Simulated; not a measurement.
Start of a relaxation of a one-dimensional CsBr body, 2 atoms a period:

```xyz
2
Lattice="11.0000 0.0000 0.0000 0.0000 11.0000 0.0000 0.0000 0.0000 6.5340" Properties=species:S:1:pos:R:3 pbc="T T T"
Cs     5.5000     5.5000     0.0000
Br     5.5000     5.5000     3.2670
```

The numbers are results of PBE (plane waves to 420 eV, PAW), not measurements. Mesh 1×1×46. No spin polarisation. It repeats along c; a and b span vacuum. A hypothetical model. Values not marked SOC lack spin–orbit coupling. Fermi–Dirac width 0.02 eV. Atoms and the period are free, but the symmetry of the start keeps the chain straight and evenly spaced, so only the period can change; buckling and pairing weren't tested.

**Question.** What does it relax into, and how much energy is released?

**Answer.** The free energy falls by 0.014 eV a period.

```xyz
2
Lattice="11.0000 0.0000 0.0000 0.0000 11.0000 0.0000 0.0000 0.0000 6.6904" Properties=species:S:1:pos:R:3 pbc="T T T"
Cs     5.5000     5.5000     0.0000
Br     5.5000     5.5000     3.3452
```
